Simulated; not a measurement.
The reference is Ti3Al (space group P6_3/mmc, No. 194; a = 5.7471 Å, c = 4.6315 Å). Axes: x lies along a and z along c of the hexagonal cell.

All numbers come from r2SCAN (PAW, without spin-orbit coupling).

Base values:

The shortest interatomic distance comes out as 2.813 Å and the pressure is 0.0 GPa.

It is then changed as follows: tensile biaxial strain of 1.34 % in the plane normal to [001], as in epitaxy on a mismatched substrate; the out-of-plane cell vector and the atoms relax.

Question: Predict the new shortest interatomic distance.

Answer: The shortest interatomic distance grows by 0.014 Å to 2.827 Å.

Question: Predict the new pressure.

Answer: The pressure (mean of the normal stresses, compression positive) goes from zero to -2.1 GPa.

Question: Estimate the effect on the energy relative to the base.

Answer: The energy grows by 4.6 meV/atom.

No phonon test of stability was made. The final runs are not spin-polarised.
